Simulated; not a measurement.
ZnS₂ (Pa-3, No. 205, 12 atoms in the cell; start mp-1102743; high-pressure phase), treated with dielectric-dependent PBEsol hybrid (plane waves, PAW).

Run with plane-wave cutoff 460 eV, 4×4×4 k mesh, Fermi–Dirac smearing 0.01 eV, exact-exchange fraction 0.109 as found, scalar-relativistic PAW data made under PBE.

Cell (relaxed with PBEsol):

```
ZnS2
1.0
    5.88878     0.00000     0.00000
    0.00000     5.88878     0.00000
    0.00000     0.00000     5.88878
Zn S
4 8
Cartesian
  2.94439   2.94439   0.00000
  0.00000   2.94439   2.94439
  0.00000   0.00000   0.00000
  2.94439   0.00000   2.94439
  0.59925   5.28953   2.34514
  5.28953   0.59925   3.54364
  2.34514   0.59925   5.28953
  3.54364   5.28953   0.59925
  3.54364   3.54364   3.54364
  2.34514   2.34514   2.34514
  5.28953   2.34514   0.59925
  0.59925   3.54364   5.28953
```

Q: What does this level give for the band gap and smallest direct gap on the k points sampled?

A: 
- band gap = 2.06 eV (indirect)
- smallest direct gap on the k points sampled = 2.26 eV

Note: cell and atoms aren't relaxed at this level (largest force component 0.09 eV/Å, pressure -0.2 GPa).

Computed values are for the static lattice.

A start named mp-… is a Materials Project structure, which need not be a measured phase.

The program is a quantum-chemistry and plane-wave code.
